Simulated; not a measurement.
A working input for a (001) slab of MnO (cut from a parent of space group no. 225; 8 atoms in the cell) (DFT, PBE, plane waves, default PAW files):

Input:
```yaml
crystal:
  lattice:
    - [3.12243900, 0.00000000, 0.00000000]
    - [-3.12243900, 3.12243900, 0.00000000]
    - [0.00000000, 0.00000000, 20.67170000]
  atoms:
    - { symbol: Mn, position: [0.00000000, 0.00000000, 0.44620900], spin: 4.0 }
    - { symbol: Mn, position: [0.00000000, 0.50000000, 0.33862700], spin: 4.0 }
    - { symbol: Mn, position: [0.00000000, 0.00000000, 0.66137300], spin: 4.0 }
    - { symbol: Mn, position: [0.00000000, 0.50000000, 0.55379100], spin: 4.0 }
    - { symbol: O, position: [0.00000000, 0.50000000, 0.44620900] }
    - { symbol: O, position: [0.00000000, 0.00000000, 0.33862700] }
    - { symbol: O, position: [0.00000000, 0.50000000, 0.66137300] }
    - { symbol: O, position: [0.00000000, 0.00000000, 0.55379100] }
basis:
  ecutwfc: 420.0
kpoints:
  mp_grid:
    grid: [5, 5, 1]
hamiltonian:
  xc: pbe
  pseudopotentials:
    kind: paw
magnetization:
  spin_polarized: true
scf:
  occupations:
    method: methfessel_paxton
    width: 0.272
output:
  forces: true
  eigenvalues: true
  stress: true
```

The run converged in 16 iterations: free energy E − TS (on the zero of these files) -17864.1145 eV; Fermi level (on the code's own zero) 4.15 eV; pressure averaged over the cell with its vacuum -1.65 GPa; largest force (vector length) 0.187 eV/Å; size of the cell's spin moment 19.34 μB. Each of these slips is then made, one at a time:

(1)
```diff
-    - { symbol: Mn, position: [0.00000000, 0.00000000, 0.44620900], spin: 4.0 }
-    - { symbol: Mn, position: [0.00000000, 0.50000000, 0.33862700], spin: 4.0 }
-    - { symbol: Mn, position: [0.00000000, 0.00000000, 0.66137300], spin: 4.0 }
-    - { symbol: Mn, position: [0.00000000, 0.50000000, 0.55379100], spin: 4.0 }
+    - { symbol: Mn, position: [0.00000000, 0.00000000, 0.44620900] }
+    - { symbol: Mn, position: [0.00000000, 0.50000000, 0.33862700] }
+    - { symbol: Mn, position: [0.00000000, 0.00000000, 0.66137300] }
+    - { symbol: Mn, position: [0.00000000, 0.50000000, 0.55379100] }
```

(2)
fractional positions typed under position_ang

**Question.** How does each altered input end?

**Answer.** 
(1) A spin-polarised run without starting moments. The run converged in 17 iterations, and against the sound input the free energy hardly moves (within 1 meV/atom), the largest force stays at 0.187 eV/Å and the size of the net moment stays at 2.42 μB/atom.

(2) Fractional and Cartesian coordinates mixed up. The program stopped before any SCF iteration.
```
SCF: the overlap matrix is not positive definite, so this SCF or pass stopped before solving anything: energies and bands computed with it would not be physical. With PAW pseudopotential files every eigenvalue of that matrix must be above 0; at 9 of 9 k-points the lowest is not, and the worst, at k-point 0 (counted from zero), is -5.7e-1 (as comput [...]
```

The starting cell comes from a database of computed structures (which also holds hypothetical and non-ambient phases and stackings), without a prior relaxation at this level. The slab is cut from that crystal, and its faces are unrelaxed. Its lattice was rescaled in the plane by a random factor within 2.5 % of one. The magnetic order is the one reached from the typed start; others were not searched systematically. The program warned that, by what it read of turns of the moments, another magnetic order lies lower. Without a gap this mesh is coarse (it stands for a supercell whose shortest in-plane vector is 16 Å).

Left out of this page: 5 runs of the series with a known weakness of the program.
